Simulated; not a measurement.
**BP under a change: uniaxial strain ε_zz = −3.00 %**

The parent structure is BP in the zinc blende structure (space group F-43m, No. 216; a = 4.520 Å). Axes: x, y, z lie along the cube axes.

The change: the cell is compressed by 3.00 % along z with no lateral relaxation; the atoms relax in the strained cell.

All numbers come from PBEsol, PAW, 420 eV (no SOC). Γ-centred 13×13×13 mesh, Fermi–Dirac width 0.05 eV.

The volume per atom drops by 0.346 Å³ (11.54 Å³ → 11.20 Å³) and the shortest interatomic distance decreases by 0.019 Å (1.957 Å → 1.938 Å). The energy grows by 11 meV/atom and the pressure (mean of the normal stresses, compression positive) grows by 5.443 GPa to 5.44 GPa. The band gap drops by 0.50 eV to 0.61 eV and the gap character amounts to indirect, Γ → Γ–M (84 % along). The smallest direct gap shrinks by 0.25 eV (3.38 eV → 3.13 eV) and the electron mass becomes 1.2 mₑ along k, 0.22 mₑ across (off the special points) (base: 1.3 mₑ along k, 0.22 mₑ across (off the special points)). The valence-band top at Γ (three highest levels, from the VBM) becomes 0.00, -0.29, -0.29 eV (base: 0.00, 0.00, 0.00 eV) and the stress (xx, yy, zz, yz, xz, xy; compression positive) amounts to (2.80, 2.80, 10.71, 0.00, 0.00, 0.00) GPa.

Final structure:

```yaml
crystal:
  lattice:
    - [0.00000, 2.26010, 2.19229]
    - [2.26010, 0.00000, 2.19229]
    - [2.26010, 2.26010, 0.00000]
  atoms:
    - { symbol: B, position: [0.00000, 0.00000, 0.00000] }
    - { symbol: P, position: [0.25000, 0.25000, 0.25000] }
```

Cost of the whole job for the changed cell (relaxation, final SCF and bands): roughly 15 core-seconds.

Masses are band curvatures over ±0.01 Å⁻¹ around the edge. Along k means along the line from Γ to the band edge. No phonon test of stability was made. k-point labels follow each cell's own Brillouin zone.
